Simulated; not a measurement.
Terminations of the (0001) surface of hcp Zr, measured from the surface 'clean 1x1'. Atoms come from or go to: Ag: fcc Ag, Ga: alpha gallium, Hf: hcp Hf, Ir: fcc Ir, Mn: fcc-type Mn, layered antiferromagnet, Nb: bcc Nb, Os: hcp Os, Pt: fcc Pt, Rh: fcc Rh, V: bcc V, W: bcc W, Zr: hcp Zr. ΔE is the energy of forming the row's surface from that one (negative: more stable at these reservoirs); the vacuum level's shift is aligned on the shared bottom. No zero-point or thermal terms. These are constructed structures in small cells; real faces may alloy, dewet or reconstruct in larger ones, and not all known structures of the face are among them. Slabs of about 13 Å with all that they carry, Fermi-Dirac smearing of 0.1 eV. Bottom of the slabs: a bare face, its two planes held. Relaxed from the named starts with such symmetry as they have, on meshes of like density; energies extrapolated to zero smearing; no spin-orbit coupling, no U. Spin-polarised runs, if any, are marked in brackets, and their order is one that fits the cell; the others ran without spin. A dash marks a value that is undefined for that row (no clear gap, or no work function of a gapped slab) or was not read reliably on its mesh.

Calculation: PBE (plane waves to 420 eV, PAW).

| surface | atoms added per 1x1 | ΔE per 1x1 (eV) | shift of the vacuum level (eV) | work function (eV) |
|---|---|---|---|---|
| a layer of Ag in place of the second plane | +1 Ag, -1 Zr | 0.40 | -0.13 | 4.03 |
| a pseudomorphic layer of Ir in the host's stacking | +1 Ir | -0.21 | 0.16 | 4.33 |
| a layer of V in place of the second plane [spin, 0.7 μB a cell] | +1 V, -1 Zr | 0.69 | -0.28 | 3.91 |
| a layer of W in place of the second plane | +1 W, -1 Zr | 0.98 | -0.32 | 3.86 |
| a layer of Nb in place of the second plane | +1 Nb, -1 Zr | 0.52 | -0.20 | 3.98 |
| a pseudomorphic layer of Ga in the host's stacking | +1 Ga | … | 0.41 | 4.58 |
| a pseudomorphic layer of Hf in the host's stacking | +1 Hf | 0.09 | 0.08 | 4.25 |
| a layer of Os in place of the second plane | +1 Os, -1 Zr | 0.15 | -0.28 | 3.90 |
| a layer of Pt in place of the second plane | +1 Pt, -1 Zr | -1.09 | -0.19 | 3.98 |
| a layer of Mn in place of the second plane [spin, 1.3 μB a cell] | +1 Mn, -1 Zr | 0.51 | -0.35 | 3.83 |
| one row in 3 of the top plane missing | -0.333 Zr | 0.15 | -0.69 | 3.48 |
| a pseudomorphic layer of Rh in the host's stacking | +1 Rh | -0.63 | 0.12 | 4.29 |

Task: Some entries are withheld; supply them.

Result: 
- a pseudomorphic layer of Ga in the host's stacking, ΔE per 1x1 (eV): -0.65
